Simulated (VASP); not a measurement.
InSb: energy against the displacement of an atom

InSb (zinc blende, F-43m, 33.567 Å³/atom and stress up to 0.07 GPa in the relaxed cell, cube axes along x, y and z) under a displacement u of the Sb atom at (1.613, 1.613, 1.613) Å, one of 2 in the cell, and of all its periodic images, along (0, 0, 1). LDA in VASP (plane waves, PAW), 480 eV, 8×8×8 Γ-centred mesh, Methfessel-Paxton smearing 0.10 eV; the cell and the other atoms are held.

Here q stands for square of the displacement and y for E less E0.

```
square of the displacement (Å²)  E less E0 (meV/cell)
-------------------------------  --------------------
0.0000                                            0.0
0.0004                                            1.3
0.0016                                            5.4
0.0049                                           16.8
0.0324                                              ?
```

Fit y of the 4 rows that show it with a straight line. Means: q 0.0017250, y 5.88. About the means, the sum of products is 0.050943 and the sum of squares of q is 1.4827e-5; the slope is their ratio. Least squares gives y = -0.05 + 3436·q. Residuals (row less fit): 0.05, -0.02, -0.05, 0.01; standard error 0.05 (degrees of freedom: 2). By symmetry the energy is the same for u and −u. Twice the slope is the force constant of this zone-centre displacement, 6.87 ± 0.03 eV/Å².

**Question.** Estimate the missing y (q = 0.0324); what did the run itself give?

**Answer.** y = -0.05 + 3436 × 0.0324 = 111.28 meV/cell. The calculation gives 111.8 meV/cell, 0.52 meV/cell above the prediction (0.5 % of the range of y in the table). The row lies outside the fitted rows, so this is an extrapolation. The scatter of the fitted rows lies at the last printed digit.

A polynomial of degree 2 through the 6 other runs of the series gives 112.4 there. This level leaves no gap over 0.05 eV at displacement 0.000, 0.020 Å. Spin-orbit coupling is left out, which can shift these values for the heavy elements here. Rows are the converged runs of the series near zero and its far end, less any whose ions stayed unrelaxed beside relaxed ones; series whose fitted rows scatter by over a few per cent of the range, as at a crossing or softening among them, aren't shown in this form. Most that stay on the fit to the last digits aren't either.
